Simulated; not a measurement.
Structures of equal composition on the (100) surface of rock-salt TaC: Zr on all Ta sites of the second plane; Zr on all Ta sites of the top plane. The slabs share one bottom face, and each structure is named by its start. These are constructed structures in small cells; real faces may alloy, dewet or reconstruct in larger ones, and not all known structures of the face are among them. Slabs of about 11 Å with all that they carry, Fermi-Dirac smearing of 0.1 eV. Bottom of the slabs: a bare face, its two planes held. Relaxed from the named starts with such symmetry as they have, on meshes of like density; energies extrapolated to zero smearing; no spin-orbit coupling, no U. Spin-polarised runs, if any, are marked in brackets, and their order is one that fits the cell; the others ran without spin.

Host crystal: rock-salt TaC, a metal or without a clear band gap (PBE).

Level of theory: r2SCAN, at the PBE geometry (plane waves to 500 eV, PAW).

### Question
Rank these by energy per 1x1 cell (lowest first), as r2SCAN, at the PBE geometry gives it.

### Answer
Zr on all Ta sites of the second plane (0.000 eV), Zr on all Ta sites of the top plane (0.024 eV)
